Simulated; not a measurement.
Step 2 of the relaxation of Hf on the Ta site in epsilon TaN, charge 0: positions (Å) and forces (eV/Å). These are PBE, PAW (plane waves to 420 eV) values and carry that method's errors. 4×4×4 Γ-centred k-points, no spin polarisation. The relaxation began from host sites. No random moves were made, so the site's symmetry is held.

```
72
Lattice="10.4545 0.0000 0.0000 -5.2273 9.0539 0.0000 0.0000 0.0000 8.7642" Properties=species:S:1:pos:R:3:forces:R:3 pbc="T T T"
Hf     0.0000     0.0000     0.0000    0.0000    0.0000    0.0000
Ta    -0.0034     3.0211     1.4655    0.0113   -0.0534   -0.1090
Ta     2.6181     1.5076     1.4655   -0.0519   -0.0169   -0.1090
N     -1.0509     1.8202     0.0000    0.0497   -0.0860    0.0000
N      2.1018     0.0000     0.0000   -0.0993    0.0000    0.0000
N      1.5853     2.7459     0.0000    0.0157    0.0272    0.0000
Ta     0.0000     0.0000     3.0258    0.0000    0.0000   -1.8098
Ta     0.0022     3.0236     4.3821   -0.0884    0.0305    0.0000
Ta     2.6174     1.5137     4.3821    0.0706   -0.0613    0.0000
N     -1.0265     1.7780     2.9332   -0.0507    0.0879    0.0379
N      2.0531     0.0000     2.9332    0.1015    0.0000    0.0379
N      1.5913     2.7562     2.9246   -0.0045   -0.0078    0.0220
Ta     0.0000     0.0000     5.7384    0.0000    0.0000    1.8098
Ta    -0.0034     3.0211     7.2987    0.0113   -0.0534    0.1090
Ta     2.6181     1.5076     7.2987   -0.0519   -0.0169    0.1090
N     -1.0265     1.7780     5.8311   -0.0507    0.0879   -0.0379
N      2.0531     0.0000     5.8311    0.1015    0.0000   -0.0379
N      1.5913     2.7562     5.8397   -0.0045   -0.0078   -0.0220
Ta    -2.6153     4.5298     0.0000    0.0047   -0.0081    0.0000
Ta    -2.6092     7.5463     1.4655   -0.0519    0.0169   -0.1090
Ta     0.0000     6.0359     1.4616    0.0000    0.0000   -0.0433
N     -3.6419     6.3080     0.0000    0.0157   -0.0272    0.0000
N     -0.5641     4.5313     0.0000   -0.0079    0.0575    0.0000
N     -1.0210     7.2768     0.0000    0.0538   -0.0219    0.0000
Ta    -2.6120     4.5242     2.9259   -0.0224    0.0388   -0.0266
Ta    -2.6099     7.5402     4.3821    0.0706    0.0613    0.0000
Ta     0.0000     6.0359     4.3821    0.0000    0.0000    0.0000
N     -3.6360     6.2978     2.9246   -0.0045    0.0078    0.0220
N     -0.5625     4.5308     2.9238    0.0149   -0.0265    0.0120
N     -1.0222     7.2756     2.9238   -0.0304    0.0003    0.0120
Ta    -2.6120     4.5242     5.8383   -0.0224    0.0388    0.0266
Ta    -2.6092     7.5463     7.2987   -0.0519    0.0169    0.1090
Ta     0.0000     6.0359     7.3027    0.0000    0.0000    0.0433
N     -3.6360     6.2978     5.8397   -0.0045    0.0078   -0.0220
N     -0.5625     4.5308     5.8404    0.0149   -0.0265   -0.0120
N     -1.0222     7.2756     5.8404   -0.0304    0.0003   -0.0120
Ta     5.2305     0.0000     0.0000   -0.0094    0.0000    0.0000
Ta     5.2273     3.0180     1.4616    0.0000    0.0000   -0.0433
Ta     7.8399     1.5135     1.4655    0.0406   -0.0365   -0.1090
N      4.2062     1.7771     0.0000    0.0538    0.0219    0.0000
N      7.2839     0.0000     0.0000   -0.0314    0.0000    0.0000
N      6.8124     2.7541     0.0000   -0.0459    0.0356    0.0000
Ta     5.2241     0.0000     2.9259    0.0448    0.0000   -0.0266
Ta     5.2273     3.0180     4.3821    0.0000    0.0000    0.0000
Ta     7.8350     1.5099     4.3821    0.0178    0.0918    0.0000
N      4.2050     1.7783     2.9238   -0.0304   -0.0003    0.0120
N      7.2720     0.0000     2.9246    0.0090    0.0000    0.0220
N      6.8120     2.7525     2.9238    0.0155   -0.0262    0.0120
Ta     5.2241     0.0000     5.8383    0.0448    0.0000    0.0266
Ta     5.2273     3.0180     7.3027    0.0000    0.0000    0.0433
Ta     7.8399     1.5135     7.2987    0.0406   -0.0365    0.1090
N      4.2050     1.7783     5.8404   -0.0304   -0.0003   -0.0120
N      7.2720     0.0000     5.8397    0.0090    0.0000   -0.0220
N      6.8120     2.7525     5.8404    0.0155   -0.0262   -0.0120
Ta     2.6120     4.5241     0.0000    0.0047    0.0081    0.0000
Ta     2.6127     7.5404     1.4655    0.0406    0.0365   -0.1090
Ta     5.2238     6.0328     1.4655    0.0113    0.0534   -0.1090
N      1.5851     6.2998     0.0000   -0.0459   -0.0356    0.0000
N      4.6632     4.5226     0.0000   -0.0079   -0.0575    0.0000
N      4.1764     7.2337     0.0000    0.0497    0.0860    0.0000
Ta     2.6152     4.5297     2.9259   -0.0224   -0.0388   -0.0266
Ta     2.6077     7.5440     4.3821    0.0178   -0.0918    0.0000
Ta     5.2294     6.0303     4.3821   -0.0884   -0.0305    0.0000
N      1.5847     6.3014     2.9238    0.0155    0.0262    0.0120
N      4.6648     4.5231     2.9238    0.0149    0.0265    0.0120
N      4.2007     7.2759     2.9332   -0.0507   -0.0879    0.0379
Ta     2.6152     4.5297     5.8383   -0.0224   -0.0388    0.0266
Ta     2.6127     7.5404     7.2987    0.0406    0.0365    0.1090
Ta     5.2238     6.0328     7.2987    0.0113    0.0534    0.1090
N      1.5847     6.3014     5.8404    0.0155    0.0262   -0.0120
N      4.6648     4.5231     5.8404    0.0149    0.0265   -0.0120
N      4.2007     7.2759     5.8311   -0.0507   -0.0879   -0.0379
```

The cell's energy here lies 0.15 eV above the relaxed end, reached after 7 steps.
